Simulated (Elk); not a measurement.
Worked example: self-consistent single point of Tl3VSe4 (I-43m, 8 atoms in the cell) in Elk.

Method: LDA (PW92), all-electron FP-LAPW, Elk's shipped species files, default APW+lo basis in Elk.

The change in words: lattice scaled by 0.98. Reference geometry:
```xyz
8
Lattice="-3.9194 3.9194 3.9194 3.9194 -3.9194 3.9194 3.9194 3.9194 -3.9194" Properties=species:S:1:pos:R:3 pbc="T T T"
V      0.0000     0.0000     0.0000
Tl     0.0000     0.0000     3.9194
Tl     3.9194     0.0000     0.0000
Tl     0.0000     3.9194     0.0000
Se     2.6016     2.6016     2.6016
Se    -1.3178     1.3178     1.3178
Se     1.3178     1.3178    -1.3178
Se     1.3178    -1.3178     1.3178
```

Reference input (self-consistent single point, DFT, LDA (PW92), all-electron FP-LAPW, Elk's shipped species files, default APW+lo basis): swidth = 0.000367493 Ha; ngridk = 3 3 3; rmtscf = 0.84; maxscl = 100. This run's input differs from it in these lines:

```diff
@@ -13,3 +13,3 @@
 scale
-  12.82849645
+  12.57192783
```

Log, with long lists cut:

```
│ Self-consistent loop started │
│ Loop number : 1 │
 total energy                :     -71494.0731894
│ Loop number : 2 │
 total energy                :     -71494.2830623
RMS change in Kohn-Sham potential (target) :   0.2461896032     (  0.1000000000E-05)
Absolute change in total energy (target)   :   0.2098728195     (  0.1000000000E-03)
│ Loop number : 3 │
 total energy                :     -71495.6595536
RMS change in Kohn-Sham potential (target) :   0.2472826422     (  0.1000000000E-05)
Absolute change in total energy (target)   :    1.428959590     (  0.1000000000E-03)
│ Loop number : 4 │
   [... lines left out ...]
Absolute change in total energy (target)   :   0.2419218668E-02 (  0.1000000000E-03)
│ Loop number : 15 │
 total energy                :     -71488.4965563
RMS change in Kohn-Sham potential (target) :   0.9554965389E-06 (  0.1000000000E-05)
Absolute change in total energy (target)   :   0.4573359329E-03 (  0.1000000000E-03)
│ Loop number : 16 │
 total energy                :     -71488.4967689
RMS change in Kohn-Sham potential (target) :   0.2222841551E-06 (  0.1000000000E-05)
Absolute change in total energy (target)   :   0.9825310553E-04 (  0.1000000000E-03)
Convergence targets achieved

│ Loop number : 17 │

Energies :
 Fermi                       :     0.132816107949
 total energy                :     -71488.4967907

Density of states at Fermi energy :   0.2699201801E-06
 (states/Hartree/unit cell)

Estimated indirect band gap :   0.7064196304E-01
 from k-point      5 to k-point      2
Estimated direct band gap   :   0.7675588957E-01
 at k-point      2

Charges :
 core                        :    268.0000000
 valence                     :    134.0000000
 interstitial                :    20.50332337
 muffin-tins (core leakage)
  species :    1 (V)
   atom    1                 :    20.79607198     (  0.1100606895E-07)
  species :    2 (Tl)
   atom    1                 :    78.49394499     (  0.5270278457E-03)
   atom    2                 :    78.49394499     (  0.5270278457E-03)
   [... lines left out ...]
   atom    2                 :    31.30469242     (  0.7350366324E-03)
   atom    3                 :    31.30469242     (  0.7350366324E-03)
   atom    4                 :    31.30469242     (  0.7350366324E-03)
 total in muffin-tins        :    381.4966766
 total calculated charge     :    401.9740603
 total charge                :    402.0000000
 error                       :   0.2593970999E-01

│ Self-consistent loop stopped │
```

The run converged in 17 iterations. The count includes the last loop, which Elk runs after its targets are met. Against the reference run the free energy goes down by 19.7 meV/atom and the gap on the mesh goes from 1.853 to 1.922 eV.

The starting cell comes from a database of computed structures (which also holds hypothetical and non-ambient phases and stackings), without a prior relaxation at this level. For this run, on top of that: lattice scaled by 0.98. Spin-orbit coupling is off. Values depend on the basis (sphere radii, cutoffs, local orbitals), which need not be converged.
